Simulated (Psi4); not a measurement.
Psi4 1.11, HF/def2-svp, scf_type pk: hexafluorobenzene (Fc1c(F)c(F)c(F)c(F)c1F), 12 atoms. The geometry is a generated start, not checked to be a minimum at this level.

| Property | Value |
|---|---|
| task | energy |
| method | scf |
| basis | def2-svp |
| memory | 7 GB |
| e_convergence | 1e-08 |
| d_convergence | 1e-07 |
| guess | auto, which took SAD (default) |
| diis_max_vecs | 10 (default) |
| scf_initial_accelerator | adiis (default) |
| basis functions | 168 |

```xyz
12

F      2.6633     0.5511     0.1333
C      1.3623     0.2817     0.0679
C      0.9283    -1.0390    -0.0239
F      1.8133    -2.0306    -0.0469
C     -0.4342    -1.3202    -0.0917
F     -0.8494    -2.5802    -0.1791
C     -1.3623    -0.2817    -0.0677
F     -2.6629    -0.5506    -0.1323
C     -0.9279     1.0384     0.0237
F     -1.8140     2.0299     0.0454
C      0.4345     1.3207     0.0918
F      0.8491     2.5806     0.1795
```

The reference run uses exact four-centre integrals (scf_type = pk). Single runs; times are not shown.

Measured:

| setting | energy against the reference |
|---|---|
| scf_type = cd, cholesky_tolerance = 1e-06 | +0.0056 meV/atom |
| scf_type = cd, cholesky_tolerance = 0.0001 (default) | −2.3 meV/atom |
| scf_type = cd, cholesky_tolerance = 0.001 | −6.7 meV/atom |
| scf_type = cd, cholesky_tolerance = 0.01 | +210 meV/atom |

Task: Predict the row for scf_type = cd, cholesky_tolerance = 1e-05.

Result: energy against the reference: −0.35 meV/atom. Total energies are compared; such shifts often cancel in part in energy differences.
